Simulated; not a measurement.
Base system: CuI in the zinc blende structure (space group F-43m, No. 216).

```yaml
crystal:
  lattice:
    - [0.00000, 3.01151, 3.01151]
    - [3.01151, 0.00000, 3.01151]
    - [3.01151, 3.01151, 0.00000]
  atoms:
    - { symbol: I, position: [0.75000, 0.75000, 0.75000] }
    - { symbol: Cu, position: [0.00000, 0.00000, 0.00000] }
```

Cartesian axes are those of the cell as printed.

The values are results of DFT with r2SCAN, PAW potentials and a 500 eV plane-wave cutoff, without spin-orbit coupling, not measurements.

Free-standing slabs (2 atom(s) a layer) normal to [110] with 15 Å of vacuum; in-plane cell held at bulk.

One change was made to it. Results:

| quantity | base | after |
|---|---|---|
| band gap | 1.67 eV | 1.98 eV |
| gap character | – | direct at Γ |
| valence-band top at Γ (three highest levels, from the VBM) | 0.00, 0.00, 0.00 eV | 0.00, -0.08, -0.21 eV |
| excess energy per area of both faces (slab less bulk energy over the cell's area: twice a surface energy) | – | 0.28 J/m² |

Name the change that was made.
A) 3 layers
B) 4 layers
C) 6 layers
D) 2 layers

C, 6 layers. For comparison, the band gap in the other runs: 4 layers gives 2.13 eV; 2 layers gives 2.35 eV; 7 layers gives 1.93 eV; 3 layers gives 1.23 eV. The 3-layer slab is off the trend: it relaxed to a rearranged structure, with Cu–Cu contacts of 2.54 Å and some Cu–I bonds stretched to 2.80 Å, so its gap doesn't show the effect of thickness alone.

Slab and bulk use different k-meshes, which limits the precision of the excess energy. Spin-orbit coupling, missing from the scalar runs, can matter with I. No phonon test of stability was made. All final runs are without spin polarisation. Labels are those of the standard path for the cell's own space group.
